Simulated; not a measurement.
Response to strain in C

Take C in the diamond structure (space group Fd-3m, No. 227; a = 3.572 Å) as the base. Axes: x, y, z lie along the cube axes.

Strains are applied to the cell and any free atomic positions relax; under biaxial strain the out-of-plane vector relaxes too.

Calculations: PBE/PAW, no spin-orbit coupling.

Candidates:
(a) isotropic strain +0.33 %
(b) biaxial strain −4.85 %, plane normal [111], relaxed out of plane
(c) strain tensor (xx, yy, zz, yz, xz, xy) = (−1.72, +0.06, +0.36, −0.31, +1.67, −0.98) %
(d) strain tensor (xx, yy, zz, yz, xz, xy) = (+1.41, −1.82, −0.11, −0.09, +0.87, −0.05) %

Before the change:

The smallest direct gap is 5.58 eV.

### Question
Order them by smallest direct gap, lowest first.

### Answer
(b) biaxial strain −4.85 %, plane normal [111], relaxed out of plane (4.50 eV), (c) strain tensor (xx, yy, zz, yz, xz, xy) = (−1.72, +0.06, +0.36, −0.31, +1.67, −0.98) % (4.74 eV), (d) strain tensor (xx, yy, zz, yz, xz, xy) = (+1.41, −1.82, −0.11, −0.09, +0.87, −0.05) % (5.13 eV), (a) isotropic strain +0.33 % (5.55 eV)

Stability against distortions was not tested.
